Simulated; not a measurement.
The parent structure is MgSe in the rock salt structure (space group Fm-3m, No. 225; a = 5.450 Å).

It is then changed as follows: the cell is scaled by 1.0573 in all directions, atoms relaxed at fixed cell.

Levels (PAW): PBEsol (420 eV, no SOC); r2SCAN (500 eV, without spin-orbit coupling); HSE06 (420 eV, scalar-relativistic without spin-orbit coupling).

At the geometry relaxed with PBEsol, these levels gave the following band gaps, in shuffled order: (a) 2.20 eV, (b) 1.51 eV, (c) 2.35 eV.

**Question.** Match each gap to its level.

**Answer.** (a) r2SCAN; (b) PBEsol; (c) HSE06.

Single points use the geometry relaxed with PBEsol. The hybrid gap comes from the SCF mesh plus the semilocal run's edge points and a few special points and is an upper bound. The cells carry an imposed strain or load. No phonon test of stability was made.
